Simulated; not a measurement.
We look at the energy of the reaction as written. Reaction: Mg (hcp) + 24 LiNbO3 (R3c) → cell A + Li (bcc). The sign is products less reactants.

Cell A: a cell of composition Li23MgNb24O72, 4.53 g/cm³, strained in plane, with a, b and their angle held at those of LiNbO3 (R3c); metallic (partly filled levels) with PBE; spin state with PBE: no moments, started from zero moments, so a spin-polarised state of the odd electron that Mg brings was not tried and could lie lower; k-point mesh 3×3×2.
```
CELL_PARAMETERS angstrom
     10.37967    -0.00002    -0.02319
     -5.18985     8.98908    -0.00395
     -0.03133    -0.02425    14.02381
ATOMIC_POSITIONS crystal
  Li 0.33302 0.16880 0.05319
  Li 0.00018 0.00109 0.21994
  Li 0.16772 0.33468 0.38674
  Li 0.33569 0.16984 0.55465
  Li 0.00059 0.00025 0.72066
  Li 0.16874 0.33313 0.88694
  Nb 0.00235 0.99869 0.00357
  Nb 0.16970 0.33663 0.16938
  Nb 0.33465 0.16610 0.33482
  Nb 0.00120 0.99924 0.49931
  Nb 0.16005 0.33177 0.66757
  Nb 0.33010 0.16404 0.83495
  O  0.18600 0.49545 0.27139
  O  0.30818 0.31199 0.26994
  O  0.00325 0.18961 0.27060
  O  0.01830 0.35704 0.10411
  O  0.14012 0.16387 0.10236
  O  0.33781 0.48193 0.10448
  O  0.01745 0.16217 0.60337
  O  0.14254 0.48178 0.60428
  O  0.33704 0.35885 0.60873
  O  0.35103 0.02293 0.43619
  O  0.47505 0.32947 0.43760
  O  0.17051 0.14797 0.43743
  O  0.35150 0.32830 0.93817
  O  0.47691 0.14769 0.93713
  O  0.17198 0.02328 0.93772
  O  0.18412 0.18933 0.77149
  O  0.31512 0.49701 0.77156
  O  0.00568 0.31566 0.77108
  Li 0.33474 0.66859 0.05291
  Li 0.00079 0.49992 0.22084
  Li 0.16803 0.83374 0.38521
  Li 0.33893 0.66845 0.55465
  Li 0.00017 0.50463 0.71998
  Li 0.16622 0.83109 0.88714
  Nb 0.00443 0.49931 0.00384
  Nb 0.16947 0.83642 0.16837
  Nb 0.33641 0.66792 0.33537
  Nb 0.00123 0.50195 0.49941
  Nb 0.16720 0.83399 0.66649
  Nb 0.33443 0.67021 0.83461
  O  0.18485 0.99541 0.26989
  O  0.30818 0.81157 0.26931
  O  0.00323 0.68895 0.27000
  O  0.01833 0.85591 0.10296
  O  0.14083 0.66370 0.10153
  O  0.33772 0.98166 0.10366
  O  0.01832 0.66161 0.60440
  O  0.14361 0.98186 0.60400
  O  0.33643 0.85597 0.60391
  O  0.35227 0.52398 0.43886
  O  0.47403 0.82885 0.43709
  O  0.16941 0.64782 0.43631
  O  0.35177 0.82800 0.93784
  O  0.47636 0.64787 0.93779
  O  0.17059 0.52214 0.93693
  O  0.18502 0.69002 0.77098
  O  0.31001 0.99555 0.77069
  O  0.00518 0.81554 0.77061
  Li 0.83401 0.16665 0.05627
  Li 0.50087 0.99966 0.21946
  Li 0.66671 0.33377 0.38603
  Li 0.83281 0.16539 0.54855
  Li 0.50004 0.00027 0.71920
  Li 0.66742 0.33534 0.88718
  Nb 0.50105 0.00136 0.00075
  Nb 0.66674 0.33389 0.16715
  Nb 0.83388 0.16697 0.33344
  Nb 0.50079 0.00318 0.50146
  Nb 0.67240 0.32810 0.67095
  Nb 0.83793 0.17222 0.83983
  O  0.68520 0.49506 0.27108
  O  0.80953 0.31419 0.27075
  O  0.50409 0.18992 0.27105
  O  0.51800 0.35640 0.10471
  O  0.64258 0.16145 0.10424
  O  0.83561 0.47967 0.10389
  O  0.51823 0.16023 0.60340
  O  0.63552 0.47586 0.60709
  O  0.83803 0.35584 0.60308
  O  0.85290 0.02360 0.43743
  O  0.97639 0.32936 0.43734
  O  0.67099 0.14739 0.43723
  O  0.85147 0.32692 0.93663
  O  0.97308 0.14186 0.93417
  O  0.66919 0.02244 0.93695
  O  0.68447 0.19065 0.76992
  O  0.80623 0.49664 0.76836
  O  0.50017 0.31663 0.77151
  Li 0.83348 0.66552 0.05297
  Li 0.50031 0.49936 0.21915
  Li 0.66677 0.83553 0.38626
  Li 0.83072 0.66230 0.55579
  Mg 0.50134 0.50082 0.71492
  Li 0.66901 0.83345 0.88594
  Nb 0.50013 0.50042 0.00078
  Nb 0.66663 0.83309 0.16717
  Nb 0.83454 0.66699 0.33312
  Nb 0.50370 0.50296 0.50050
  Nb 0.67577 0.84131 0.66970
  Nb 0.83936 0.67060 0.83744
  O  0.68551 0.99511 0.27090
  O  0.81017 0.81422 0.27076
  O  0.50493 0.69008 0.27095
  O  0.51883 0.85682 0.10431
  O  0.64306 0.66169 0.10455
  O  0.83656 0.98008 0.10398
  O  0.52013 0.65933 0.60858
  O  0.64219 0.97808 0.60157
  O  0.83998 0.85694 0.60385
  O  0.85128 0.52367 0.43787
  O  0.97792 0.82905 0.43626
  O  0.67188 0.64912 0.43776
  O  0.85196 0.82814 0.93637
  O  0.97175 0.64141 0.93488
  O  0.66866 0.52218 0.93760
  O  0.68151 0.68581 0.77111
  O  0.80466 0.99457 0.76937
  O  0.50171 0.81384 0.77033
```

Reference: Li (bcc, Im-3m), 1 atom in the cell, k-point mesh 24×24×24 on the run's own vectors. Conventional cell: a = b = c = 3.4393 Å, α = β = γ = 90.00°.

Reference: Mg (hcp, P6₃/mmc), 2 atoms in the cell, k-point mesh 24×24×12 on the run's own vectors. Conventional cell: a = b = 3.1952 Å, c = 5.1966 Å, α = β = 90.00°, γ = 120.00°.

Reference: LiNbO3 (R3c), 40 atoms in the cell, the relaxed perfect crystal repeated, atoms not moved again; spin state with PBE: run without spin, k-point mesh 3×3×5 on the run's own vectors.

Plane-wave PAW calculations with the program, its default PAW set, cutoff 420 eV. The structures are at rest with PBE, within the held lattices; other levels are single points on them. Neutral cells; Fermi-Dirac smearing of at most 0.10 eV in the solids, energies taken to zero width. The lattices are those relaxed with PBE or held as stated, so at other levels the solids can be strained, which adds to the spread. Larger cells are relaxed from a start prepared with the learned potential CHGNet, on a coarser mesh till forces fall under 0.03 eV/Å, which some starts already meet. A dispersion term (D3(BJ), or D4 for r2SCAN) was computed beside these levels and is taken off wherever the name lacks it. Space groups of crystals are read within 0.01 Å. No zero-point or thermal terms. The structures are the rest points that the relaxations reached, not proven lowest. No Hubbard U is applied. No correction for cell size.

Levels: PBE, PBE+D3(BJ).

Task: Is the change downhill or uphill at each level?

Result: uphill: PBE (0.11); too close to call: PBE+D3(BJ) (0.02) (values in eV; within 0.05 eV of zero counts as too close to call). The levels shown span 0.09 eV, from PBE+D3(BJ) (0.02) to PBE (0.11).
